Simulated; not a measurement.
AlN: finite-temperature simulation (1750 K)

System: AlN (zinc blende; a metastable form), cell Al32N32, begun in the crystal structure [in the run: it stayed crystalline; mean temperature 1863 K (target 1750 K); density 3.07 g/cm³, volume +5 % from the start crystal's].

These are PBE (plane waves, PAW) values and carry that method's errors.

number of atoms: 64
time step: 1.0 fs; target pressure 0 GPa
sampled time: 2.3 ps (NVE); in preparation the cell's shape was held
plane-wave cutoff: 420 eV
k-points: Γ only
Fermi-Dirac width: 0.151 eV
spin: not polarised; no spin-orbit coupling

```yaml
mean_temperature: 1863 ± 2 K
mean_pressure: 0.18 ± 0.06 GPa
volume_per_atom: 11.1 Å³
density: 3.07 g/cm³
first peak of g(Al-Al): 3.14 Å, height 5.2
first peak of g(Al-N): 1.90 Å, height 6.5
first minimum of g(Al-N): near 2.8 Å (within a stretch where g is nil)
first peak of g(N-N): 3.14 Å, height 5.4
coordination of Al (bonds up to Al-N 2.78 Å): 4.00 (4-fold 100 %)
coordination of N (bonds up to Al-N 2.78 Å): 4.00 (4-fold 100 %)
Al-N-Al angle: mean 109°, spread 7°, most frequent near 110°
N-Al-N angle: mean 109°, spread 7°, most frequent near 110°
state: no diffusion is seen within 2.3 ps, and the crystal keeps its order
mean vibrational (phonon) frequency: 14.4 THz
list of vibrational (phonon) peaks (above a quarter of the tallest; of peaks within two resolution widths the taller alone): 6.9, 9.7, 12.6, 17.4, 19.4 THz (resolution 0.9 THz)
Kohn-Sham gap at the supercell's Γ point, along the run: mean 2.27 eV, spread 0.18, from 1.63 to 2.81 eV
```

Preparation at the same level, by Langevin dynamics: warm 0.04 ps from 3500 K down to 1750 K; settle 0.47 ps at 1750 K, volume free; hold 0.09 ps at 1750 K. A crystal that survives a few picoseconds in a small periodic cell needn't be the stable phase at this temperature. On the run's last frame a denser k-mesh moved the forces by 0.027 eV/Å rms, the static pressure by 0.22 GPa and the free energy by -15 meV/atom, which is about how far such values are converged. Warnings of the run: stress scf threshold loose, symmetry auto disabled.

The run lasts picoseconds, in a cell of about a nanometre.
